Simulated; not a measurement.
## WSe2: element substitutions

Start from WSe$_{2}$ in the 2H-MoS2 type structure (space group P6_3/mmc, No. 194; a = 3.300 Å, c = 13.147 Å; layered, stacked along the Cartesian z axis).

Each row replaces one element on all its sites; cell and atoms are relaxed.

Computed with r2SCAN+rVV10, PAW, 500 eV (scalar-relativistic without spin-orbit coupling), earlier PAW set.

```tsv
variant	c/a ratio	volume per atom
base	3.985	20.66 Å³
W → Sb	3.150	25.44 Å³
W → Pt	3.133	20.93 Å³
Se → Au	4.927	16.53 Å³
```

Stability against distortions was not tested. As relaxed here, SbSe2, PtSe2 and WAu2 are hypothetical phases, not in the database extracts checked. The final runs are not spin-polarised. SbSe2, PtSe2 and WAu2 changed shape or symmetry markedly on relaxing and may have left the parent's structure type. PtSe2 and WAu2 are metallic at this level.
